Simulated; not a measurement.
**VN: response to strain**

Take VN in the rock salt structure (space group Fm-3m, No. 225; a = 4.118 Å; relaxed with 0.1 eV smearing) as the base. Axes: x, y, z lie along the cube axes.

Strains are applied to the cell and any free atomic positions relax; under biaxial strain the out-of-plane vector relaxes too; under stress the whole cell relaxes.

Method: plane-wave PAW DFT at the PBE level (unnamed code 420 eV), no SOC.

Notes on the quantities. energy relative to the base: free energy F; pressure: mean of the normal stresses, compression positive.

```json
[
 {"case": "base", "energy relative to the base": "0 meV/atom", "space group": "Fm-3m (No. 225)", "pressure": "0.0 GPa", "volume per atom": "8.73 Å³"},
 {"case": "biaxial strain −4.84 %, plane normal [001], relaxed out of plane", "energy relative to the base": "+106 meV/atom", "space group": "I4/mmm (No. 139)", "pressure": "30.0 GPa", "volume per atom": "8.15 Å³"},
 {"case": "biaxial strain +0.52 %, plane normal [110], relaxed out of plane", "energy relative to the base": "+0.8 meV/atom", "space group": "Immm (No. 71)", "pressure": "-1.9 GPa", "volume per atom": "8.78 Å³"},
 {"case": "biaxial strain +2.27 %, plane normal [111], relaxed out of plane", "energy relative to the base": "+13 meV/atom", "space group": "R-3m (No. 166)", "pressure": "-7.1 GPa", "volume per atom": "8.94 Å³"},
 {"case": "isotropic strain +2.08 %", "energy relative to the base": "+31 meV/atom", "space group": "Fm-3m (No. 225)", "pressure": "-16.9 GPa", "volume per atom": "9.29 Å³"},
 {"case": "uniaxial strain ε_xx = +3.99 %", "energy relative to the base": "…", "space group": "I4/mmm (No. 139)", "pressure": "…", "volume per atom": "9.08 Å³"},
 {"case": "uniaxial strain ε_yy = −0.85 %", "energy relative to the base": "+1.2 meV/atom", "space group": "I4/mmm (No. 139)", "pressure": "2.8 GPa", "volume per atom": "8.66 Å³"},
 {"case": "uniaxial strain ε_yy = +2.91 %", "energy relative to the base": "+12 meV/atom", "space group": "I4/mmm (No. 139)", "pressure": "-7.9 GPa", "volume per atom": "8.98 Å³"},
 {"case": "tensor shear ε_xy = +0.93 %", "energy relative to the base": "+1.2 meV/atom", "space group": "Immm (No. 71)", "pressure": "0.0 GPa", "volume per atom": "8.73 Å³"},
 {"case": "uniaxial stress, 1 GPa compression along x", "energy relative to the base": "0.0 meV/atom", "space group": "I4/mmm (No. 139)", "pressure": "–", "volume per atom": "8.72 Å³"}
]
```

Q: Complete the table.

A: 
- uniaxial strain ε_xx = +3.99 %, energy relative to the base: +22 meV/atom
- uniaxial strain ε_xx = +3.99 %, pressure: -10.3 GPa

A biaxial case was relaxed in a doubled cell and then solved in the primitive one. Beyond what the load breaks, stability against distortions was not tested. Seeded moments were not kept for the base. The final runs are not spin-polarised.
